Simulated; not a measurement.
Functionals compared on the (000-1) surface of wurtzite ZnO, O-terminated, 2x2 with 2 OH on 4 top atoms (bottom of the slab: 2 H on 4 bottom sites), in the program (plane waves, PAW). The structure was relaxed with PBE; the other rows are single points on it. Cutoff 420 eV (500 eV for r2SCAN).

Slab: 46 atoms, 14.7 Å thick at the start with caps and adatoms; k 4x4x1, smearing 0.025 eV, dipole-corrected; 8 atoms held, the rest relaxed; no symmetry held; no spin, no spin-orbit, no U. It is one candidate, not shown to be the stable structure of the face. These notes are the PBE run's.

```
functional  gap of the slab on its k-mesh (eV)  highest filled level below the top vacuum level (eV)  rough cost of the single point
----------  ----------------------------------  ----------------------------------------------------  ------------------------------
PBE                                       0.55                                                  5.08                               –
r2SCAN                                     [?]                                                   [?]          roughly 7 core-minutes
```

Question: Complete the blanks.

Answer: 
- r2SCAN, gap of the slab on its k-mesh (eV): 0.79
- r2SCAN, highest filled level below the top vacuum level (eV): 5.22

The program is a quantum-chemistry and plane-wave code.
